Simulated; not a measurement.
# Response to strain in CdSe

Start from CdSe in the zinc blende structure (space group F-43m, No. 216; a = 6.196 Å). Axes: x, y, z lie along the cube axes.

Strains are applied to the cell and any free atomic positions relax; under biaxial strain the out-of-plane vector relaxes too.

The values are results of PBE, PAW, 420 eV (without spin-orbit coupling), not measurements.

Notes on the quantities. energy relative to the base: free energy F.

```csv
"biaxial strain, plane normal [001], relaxed out of plane (%)",energy relative to the base (meV/atom)
-3,7.4
-2.5,?
-2,3.2
-1.5,1.8
-1,0.8
-0.5,0.2
0,0.0
```

### Question
Fit ΔE = Aε² + Bε³ (ε in %) to the rows shown and predict the withheld row.

### Answer
Least squares on the printed values gives A = 0.769 and B = -0.018 meV/atom (largest residual 0.0 meV/atom); this predicts 5.1 meV/atom, and the run gives 5.1 meV/atom, in agreement.

Stability against distortions was not tested.
